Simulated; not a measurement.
**A computed series for Na: response to strain**

The reference is Na in the bcc (W type) structure (space group Im-3m, No. 229; a = 4.173 Å; relaxed with 0.1 eV smearing).

Strains are applied to the cell and any free atomic positions relax.

Method: PBEsol, spin-orbit coupling left out.

```csv
isotropic strain (%),pressure (GPa)
-3,0.8
-2,0.5
-1.5,0.4
0,0.0
0.5,-0.1
1,?
1.5,-0.3
2,-0.4
3,-0.6
```

Q: Fit P = P₀ − Bδ + Cδ² with δ = (1 + ε)³ − 1 to the rows shown and predict the withheld row.

A: Least squares on the printed values gives P₀ = 0.0 GPa, B = 7.76 GPa, C = 13.2 GPa (largest residual 0.0 GPa); this predicts -0.2 GPa, and the run gives -0.2 GPa, in agreement.

Stability against distortions was not tested.
